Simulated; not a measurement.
## Co4N: non-magnetic

The parent structure is Co$_{4}$N (space group Pm-3m, No. 221; a = 3.670 Å; ferromagnetic; a cell from a computed database, its experimental status unchecked).

It is then changed as follows: spin polarisation is switched off and the cell is relaxed again.

Computed with PBEsol (PAW; 420 eV plane waves; without spin-orbit coupling). Settings: 13×13×13 k-points, 0.05 eV Fermi–Dirac smearing.

| quantity | base | changed | shift |
|---|---|---|---|
| volume per atom | 9.89 Å³ | 9.57 Å³ | -0.32 Å³ |
| lattice parameter a | 3.670 Å | 3.631 Å | -0.0397 Å |
| space group (of the atoms, moments ignored) | Pm-3m (No. 221) | Pm-3m (No. 221) | – |
| energy relative to the base (σ→0) (to 0.01 eV) | 0.00 eV/atom | +0.16 eV/atom | +0.16 eV/atom |
| band gap | zero | zero | – |

The magnetic state is the one reached from the starting moments; the real material's order can differ, and small cells can't hold many antiferromagnetic ones. Stability against distortions was not tested. Spin-polarised in the final run: base; the other runs are not. Co4N is magnetic at this level: the ferromagnetic base lies 0.16 eV/atom below the non-magnetic state, which is a constrained one.
